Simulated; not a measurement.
(GaN)7/(MgO)7 wurtzite (11-20) superlattice on GaN (MgO held in this type, which need not be the stable form), space group Pmc2_1.

```
CELL_PARAMETERS angstrom
      5.57390     0.00000     0.00000
      0.00000     5.24372     0.00000
      0.00000     0.00000    22.93200
ATOMIC_POSITIONS crystal
  Ga 0.99398 0.99558 0.00278
  N  0.99626 0.36403 0.00128
  Ga 0.67268 0.49558 0.00278
  N  0.67041 0.86403 0.00128
  Ga 0.50275 0.98612 0.07059
  N  0.49708 0.36323 0.07043
  Ga 0.16391 0.48612 0.07059
  N  0.16958 0.86323 0.07043
  Ga 0.00103 0.98647 0.14100
  N  0.99905 0.36323 0.14119
  Ga 0.66564 0.48647 0.14100
  N  0.66762 0.86323 0.14119
  Ga 0.50091 0.98626 0.21119
  N  0.49909 0.36302 0.21119
  Ga 0.16575 0.48626 0.21119
  N  0.16758 0.86302 0.21119
  Ga 0.00103 0.98647 0.28138
  N  0.99905 0.36323 0.28119
  Ga 0.66564 0.48647 0.28138
  N  0.66762 0.86323 0.28119
  Ga 0.50275 0.98612 0.35179
  N  0.49708 0.36323 0.35196
  Ga 0.16391 0.48612 0.35179
  N  0.16958 0.86323 0.35196
  Ga 0.99398 0.99558 0.41960
  N  0.99626 0.36403 0.42110
  Ga 0.67268 0.49558 0.41960
  N  0.67041 0.86403 0.42110
  Mg 0.50087 0.00318 0.49308
  O  0.50884 0.38863 0.49273
  Mg 0.16579 0.50318 0.49308
  O  0.15783 0.88863 0.49273
  Mg 0.99758 0.00996 0.56597
  O  0.00680 0.39192 0.56657
  Mg 0.66909 0.50996 0.56597
  O  0.65986 0.89192 0.56657
  Mg 0.49991 0.01030 0.63881
  O  0.50508 0.39310 0.63840
  Mg 0.16676 0.51030 0.63881
  O  0.16158 0.89310 0.63840
  Mg 0.00049 0.01018 0.71119
  O  0.00454 0.39305 0.71119
  Mg 0.66617 0.51018 0.71119
  O  0.66213 0.89305 0.71119
  Mg 0.49991 0.01030 0.78357
  O  0.50508 0.39310 0.78398
  Mg 0.16676 0.51030 0.78357
  O  0.16158 0.89310 0.78398
  Mg 0.99758 0.00996 0.85642
  O  0.00680 0.39192 0.85582
  Mg 0.66909 0.50996 0.85642
  O  0.65986 0.89192 0.85582
  Mg 0.50087 0.00318 0.92931
  O  0.50884 0.38863 0.92965
  Mg 0.16579 0.50318 0.92931
  O  0.15783 0.88863 0.92965
```

These are PBE (plane waves to 420 eV, PAW) values and carry that method's errors. Scalar-relativistic, without spin–orbit coupling; PBE gaps are too small against experiment. Its k-point mesh 4×5×1, Fermi–Dirac width 0.01 eV.

Problem. List the levels next to the gap at Γ of this cell's own (folded) zone, from the top of the valence band (the table ends after a fixed count of bands, which can cut a degenerate set).

Solution. 
```json
[
 {"band": "v4", "E − E_v (eV)": "-0.283"},
 {"band": "v3", "E − E_v (eV)": "-0.277"},
 {"band": "v2", "E − E_v (eV)": "-0.010"},
 {"band": "v1", "E − E_v (eV)": "0.000"},
 {"band": "c1", "E − E_v (eV)": "1.695"},
 {"band": "c2", "E − E_v (eV)": "2.538"},
 {"band": "c3", "E − E_v (eV)": "2.602"},
 {"band": "c4", "E − E_v (eV)": "3.983"}
]
```
